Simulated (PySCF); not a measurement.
PySCF 2.14.0, B3LYP/def2-svpd, df: CO[C@H]([SiH3])[SiH2]Cl, 15 atoms. The geometry is a generated start, not checked to be a minimum at this level.

```json
{
  "task": "energy and gradient",
  "method": "b3lyp",
  "basis": "def2-svpd",
  "two_electron_scheme": "density fitting",
  "mol.max_memory": "7000 MB",
  "mf.init_guess": "minao (default)",
  "mf.DIIS": "CDIIS (default)",
  "mf.diis_space": "8 (default)",
  "mf.conv_tol": "1e-09 (default)",
  "basis functions (reference run)": "210",
  "grid points (reference run)": "1195928"
}
```

```xyz
15

C      2.1584    -0.8935     0.2177
O      1.3108     0.0540    -0.4249
C     -0.0124     0.1247     0.1668
Si    -1.3479    -0.9367    -0.6517
Si    -0.8027     1.8528     0.1133
Cl    -2.1775     2.0610     1.6272
H      1.7228    -1.8959     0.1756
H      2.3355    -0.6007     1.2570
H      3.1169    -0.9065    -0.3079
H      0.0622    -0.1504     1.2263
H     -1.5721    -0.5504    -2.0698
H     -0.9114    -2.3583    -0.6335
H     -2.6350    -0.8760     0.0875
H      0.2268     2.8900     0.3887
H     -1.4743     2.1859    -1.1723
```
Charge 0, spin multiplicity 1.

Yardstick: the run with mf.grids.level = 8, mf.grids.prune = nwchem_prune (default), which is not proven converged either. Single runs; times are not shown.

Settings tried, all else as in the reference:
- mf.grids.level = 5
- mf.grids.level = 3 (default), mf.grids.atom_grid = 35×110
- mf.grids.level = 3 (default), mf.grids.atom_grid = 99×590
- mf.grids.level = 6
- mf.grids.level = 3 (default), mf.grids.atom_grid = 75×302
- mf.grids.level = 2
- mf.grids.level = 1
- mf.grids.level = 4
- mf.grids.level = 3 (default), mf.grids.atom_grid = 50×194
- mf.grids.level = 3 (default), mf.grids.prune = treutler_prune
- mf.grids.level = 3 (default), no pruning
- mf.grids.level = 0
- mf.grids.level = 3 (default)

Question: Which of these stay within 1.0 meV/atom in energy, 10 meV/Å in forces (largest component) of the reference run?

Answer: Within it: mf.grids.level = 6; mf.grids.level = 5; mf.grids.level = 4; mf.grids.level = 3 (default), mf.grids.atom_grid = 99×590; mf.grids.level = 3 (default), mf.grids.prune = treutler_prune; mf.grids.level = 3 (default), no pruning; mf.grids.level = 3 (default); mf.grids.level = 3 (default), mf.grids.atom_grid = 75×302; mf.grids.level = 2. Outside: mf.grids.level = 1; mf.grids.level = 3 (default), mf.grids.atom_grid = 50×194; mf.grids.level = 3 (default), mf.grids.atom_grid = 35×110; mf.grids.level = 0.

```tsv
setting	grid points	energy against the reference	difference in forces (largest component)
the reference	1195928	—	—
mf.grids.level = 6	690272	under 0.001 meV/atom	0.031 meV/Å
mf.grids.level = 5	470952	under 0.001 meV/atom	0.19 meV/Å
mf.grids.level = 4	313376	+0.0017 meV/atom	0.23 meV/Å
mf.grids.level = 3 (default), mf.grids.atom_grid = 99×590	482792	+0.0020 meV/atom	0.25 meV/Å
mf.grids.level = 3 (default), mf.grids.prune = treutler_prune	166568	−0.0045 meV/atom	1.8 meV/Å
mf.grids.level = 3 (default), no pruning	308016	−0.0014 meV/atom	1.8 meV/Å
mf.grids.level = 3 (default)	187832	−0.0013 meV/atom	1.8 meV/Å
mf.grids.level = 3 (default), mf.grids.atom_grid = 75×302	217248	+0.020 meV/atom	7.2 meV/Å
mf.grids.level = 2	117576	+0.018 meV/atom	7.4 meV/Å
mf.grids.level = 1	56928	+0.065 meV/atom	21 meV/Å
mf.grids.level = 3 (default), mf.grids.atom_grid = 50×194	98664	+0.075 meV/atom	21 meV/Å
mf.grids.level = 3 (default), mf.grids.atom_grid = 35×110	43128	+0.42 meV/atom	150 meV/Å
mf.grids.level = 0	13712	+280 meV/atom	130 meV/Å
```

Total energies are compared; such shifts often cancel in part in energy differences. The gradients leave out the derivatives of the grid weights. The tolerance is a choice made for this comparison.
